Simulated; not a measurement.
**CdO: point defects**

Consider an 8-atom supercell of CdO in the rock salt structure (space group Fm-3m, No. 225; a = 4.690 Å) at its relaxed geometry.

One neutral defect a cell, atoms relaxed at fixed cell.

Level of theory: Kohn–Sham DFT with the PBEsol functional, run with PAW and 420 eV plane waves, no spin-orbit coupling.

```tsv
case	largest displacement of a host atom from its site in the perfect cell	pressure
perfect supercell	–	0.0 GPa
Si on a Cd site	…	…
Li interstitial (started 2.03 Å from the nearest host atom)	0.24 Å	13.9 GPa
Cd on a O site (antisite), symmetric start	0.00 Å	39.6 GPa
Li interstitial (started 1.83 Å from the nearest host atom), symmetric start	0.24 Å	13.9 GPa
```

Problem. Complete the table.

Solution. 
- Si on a Cd site, largest displacement of a host atom from its site in the perfect cell: 0.57 Å
- Si on a Cd site, pressure: 1.0 GPa

In so small a cell the defect repeats every few ångströms: this is an ordered compound, not a dilute defect. The mesh was chosen for an insulator and is coarse for the gapless cases, which include the perfect supercell: PBEsol closes the gap that real CdO has. The antisite kept its site's symmetry, which lets no atom move, and may sit on a saddle. Si on the Cd site and the first Li interstitial started slightly shaken. Both Li starts ended at the same tetrahedral site. All final runs are without spin polarisation.
